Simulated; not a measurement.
The parent structure is BeS in the zinc blende structure (space group F-43m, No. 216; a = 4.838 Å). Axes: x, y, z lie along the cube axes.

Method: PBEsol (PAW; 420 eV plane waves; scalar-relativistic without spin-orbit coupling).

Base values:

The band gap comes out as 2.91 eV.

Perturbation: tensile biaxial strain of 2.08 % in the plane normal to [111], as in epitaxy on a mismatched substrate; the out-of-plane cell vector and the atoms relax.

What does the calculation give for the band gap after the change?

The band gap falls by 0.07 eV (2.91 eV → 2.84 eV).

What does the calculation give for the energy relative to the base after the change?

The energy rises by 8.5 meV/atom.

No phonon test of stability was made.
